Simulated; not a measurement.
Checking a run of the unnamed code on a (101) slab of Si2W (cut from a parent of space group no. 139; 12 atoms in the cell). The aim is a self-consistent single point with DFT, PBE, plane waves, PAW files.

This input was run:

Unnamed-code input:
```yaml
# WSi2
crystal:
  lattice:
    - [3.25973600, 0.00000000, 0.00000000]
    - [0.00000000, 8.55654000, 0.00000000]
    - [0.00000000, 0.00000000, 18.94890000]
  atoms:
    - { symbol: Si, position: [0.00000000, 0.25461800, 0.36941500] }
    - { symbol: Si, position: [0.50000000, 0.03674100, 0.42118000] }
    - { symbol: Si, position: [0.50000000, 0.75461800, 0.36941500] }
    - { symbol: Si, position: [0.00000000, 0.53674100, 0.42118000] }
    - { symbol: Si, position: [0.00000000, 0.10948400, 0.52627300] }
    - { symbol: Si, position: [0.50000000, 0.89160700, 0.57803900] }
    - { symbol: Si, position: [0.50000000, 0.60948400, 0.52627300] }
    - { symbol: Si, position: [0.00000000, 0.39160700, 0.57803900] }
    - { symbol: W, position: [0.00000000, 0.82311300, 0.47372700] }
    - { symbol: W, position: [0.50000000, 0.32311300, 0.47372700] }
    - { symbol: W, position: [0.00000000, 0.67797900, 0.63058500] }
    - { symbol: W, position: [0.50000000, 0.17797900, 0.63058500] }
basis:
  ecutwfc: 145.0
kpoints:
  mp_grid:
    grid: [5, 2, 1]
hamiltonian:
  xc: pbe
  pseudopotentials:
    paw: { folder: ./paw }
    kind: paw
scf:
  occupations:
    method: methfessel_paxton
    width: 0.1
output:
  forces: true
  eigenvalues: true
  stress: true
```

The program printed (abridged):

```
WARN dft: RAYON_NUM_THREADS=1 ignored (pool sized by the plan → 1); use --threads N
Pseudopotentials: kind: paw
Pseudopotential: Si, paw, valence charge 4
Pseudopotential: W, paw, valence charge 14
Crystal: 12 atoms, lattice volume = 528.524 Å³
Basis set: ecut = 145 eV, 2079 PW (Γ), exchange–correlation on 30×72×150 points (8 copies of the dense FFT grid, shifted against one another)
Bands: 56, of which v1, the nominal top of the filled ones, is band 44 counted from 1 (43 counted from 0)
Symmetry: 4 space group operations
Space group: Cm (ITA 8), of the structure as read, at distance tolerance 8.1e-5 Å
k-points: 6 of 10
Initial density: superposition of atomic densities (neutral atoms: chi_scale 0, normalization atom)
Initial wavefunctions: pseudopotential atomic-orbital guess
Eigensolver: davidson
Functional: x = pbe(κ = 0.804, μ = 0.2195149727645171), c = pbe(β = 0.06672455060314922)
SCF iter   1: F=—  HF=-46568.844425 eV  |F-HF|=—  |Δ(HF+E_count)|=         —  Δρ=7.90e-2  dr2=9.37e1  ethr=3.10e-3  ⟨swp⟩=9.0  Hψ=1785  notcnv=0
all-band conjugate gradients solve this SCF's bands
preconditioner: auto → LDOS
SCF iter   2: F=—  HF=-46566.790937 eV  |F-HF|=—  |Δ(HF+E_count)|=    2.05e0  S|Δr|=    0.00e0  Δρ=7.76e-2  dr2=2.57e2  ethr=3.10e-3  ⟨swp⟩=4.5  Hψ=916  notcnv=0  defer=32  recentre
   [... lines left out ...]
SCF iter  12: F=—  HF=-46551.784637 eV  |F-HF|=—  |Δ(HF+E_count)|=   3.21e-6  S|Δr|=    0.00e0  Δρ=8.85e-6  dr2=9.27e-7  ethr=1.04e-8  ⟨swp⟩=3.0  Hψ=610  notcnv=0  defer=24
SCF iter  13: F=—  HF=-46551.784637 eV  |F-HF|=—  |Δ(HF+E_count)|=   6.16e-7  S|Δr|=    0.00e0  Δρ=4.39e-6  dr2=3.26e-7  ethr=1.05e-9  ⟨swp⟩=2.5  Hψ=614  notcnv=0  defer=24
SCF iter  14: F=-46551.784637 eV  HF=-46551.784637 eV  |F-HF|=2.61e-8  |Δ(HF+E_count)|=   1.16e-7  S|Δr|=    0.00e0  Δρ=1.43e-6  dr2=4.98e-8  ethr=1.14e-10  ⟨swp⟩=17.7  Hψ=1917  notcnv=0
SCF 1 converged in 14 iterations: F = -46551.784637 eV  dr2 = 4.98e-8
Stability not checked (fill_not_monotonic)
Free energy (F): -46551.784637 eV
Internal energy: -46551.769557 eV  (E = F + TS)
E sigma→0 (E₀):  -46551.780867 eV
Entropy (-TS):   -0.015080 eV (-1.257 meV/atom)
Fermi energy:    1.950528 eV
--- Forces (eV/Å), atoms counted from 1 ---
  atom   1  Si     0.00000000    -0.13197627    -0.49052379
  atom   2  Si     0.00000000    -0.19704380    -0.07993082
  atom   3  Si     0.00000000    -0.13197627    -0.49052379
   [... lines left out ...]
  atom  12  W     -0.00000000    -0.49077117    -1.62166714
--- Stress (GPa, compression-positive) ---
       -4.039655       0.000000       0.000000
        0.000000      -2.384089      -0.373100
        0.000000      -0.373100      -0.685098
  P = ⅓ Tr σ = -2.3696 GPa (-23.696 kbar)
  The stress holds the Pulay correction. Without it, at fixed plane waves, as pw.x and ABINIT print it: P = -69.7696 GPa
```

### Question
Is this run sound? If not, what is wrong?

### Answer
The run is not sound. The fault is a basis or grid far too coarse for these potentials. The error of an incomplete plane-wave basis or grid does not cancel at such settings. To fix it, restore the cutoff that the potentials need and check convergence. The run converged in 14 iterations without an error; against the sound input the free energy goes up by 5.87 eV/atom and the largest force goes from 1.893 to 1.694 eV/Å.

The sound input it was made from differs as follows (other fixes are possible):
```diff
-basis:
-  ecutwfc: 145.0
```

With that input, the run converged in 13 iterations: free energy E − TS (on the zero of these files) -46622.1992 eV; Fermi level (on the code's own zero) 1.94 eV; pressure averaged over the cell with its vacuum -3.31 GPa; largest force (vector length) 1.893 eV/Å (DFT, PBE, plane waves, PAW files).

On the sound input: the starting cell comes from a database of computed structures (which also holds hypothetical and non-ambient phases and stackings), without a prior relaxation at this level. The slab is cut from that crystal, and its faces are unrelaxed. Its lattice was rescaled in the plane by a random factor within 2.5 % of one. Spin-orbit coupling is off. Spin polarisation is off. The two faces of this cut differ, and no dipole correction was used. Forces in this geometry exceed 1 eV/Å. Without a gap this mesh is coarse (it stands for a supercell whose shortest in-plane vector is 16 Å).
